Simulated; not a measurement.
A computed series for Ag2O: response to strain

Base system: Ag2O (space group Pn-3m, No. 224; a = 4.812 Å).

Strains are applied to the cell and any free atomic positions relax.

The values are results of DFT with PBE, PAW potentials and a 420 eV plane-wave cutoff, no SOC, not measurements.

Notes on the quantities. energy relative to the base: free energy F.

| change | pressure | energy relative to the base | volume per atom |
|---|---|---|---|
| base | 0.0 GPa | 0 meV/atom | 18.58 Å³ |
| isotropic strain −1.80 % | 4.4 GPa | +13 meV/atom | 17.59 Å³ |
| isotropic strain −1.20 % | 2.8 GPa | +5.5 meV/atom | 17.91 Å³ |
| isotropic strain −0.60 % | 1.3 GPa | +1.3 meV/atom | 18.24 Å³ |

The mesh was chosen for an insulator and is coarse for the gapless case. No phonon test of stability was made. No Hubbard U is applied, and correlation can decide whether such a compound is a metal. All final runs are without spin polarisation.
